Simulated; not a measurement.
## Al: response to strain

The parent structure is Al in the fcc (Cu type) structure (space group Fm-3m, No. 225; a = 4.0155 Å; relaxed with 0.1 eV smearing). Axes: x, y, z lie along the cube axes.

Strains are applied to the cell and any free atomic positions relax; under biaxial strain the out-of-plane vector relaxes too.

Computed with PBEsol (plane waves to 420 eV, PAW, no spin-orbit coupling).

Candidates:
(a) biaxial strain +0.42 %, plane normal [111], relaxed out of plane
(b) biaxial strain −1.25 %, plane normal [111], relaxed out of plane
(c) biaxial strain +1.25 %, plane normal [111], relaxed out of plane
(d) biaxial strain −0.83 %, plane normal [111], relaxed out of plane
(e) biaxial strain +2.50 %, plane normal [111], relaxed out of plane

Notes on the quantities. in-plane stress: mean in-plane stress (compression positive).

**Question.** Order them by in-plane stress, lowest first.

**Answer.** (e) biaxial strain +2.50 %, plane normal [111], relaxed out of plane (-2.8 GPa), (c) biaxial strain +1.25 %, plane normal [111], relaxed out of plane (-1.4 GPa), (a) biaxial strain +0.42 %, plane normal [111], relaxed out of plane (-0.5 GPa), (d) biaxial strain −0.83 %, plane normal [111], relaxed out of plane (+1.1 GPa), (b) biaxial strain −1.25 %, plane normal [111], relaxed out of plane (+1.7 GPa)

No phonon test of stability was made.

The program is a quantum-chemistry and plane-wave code.
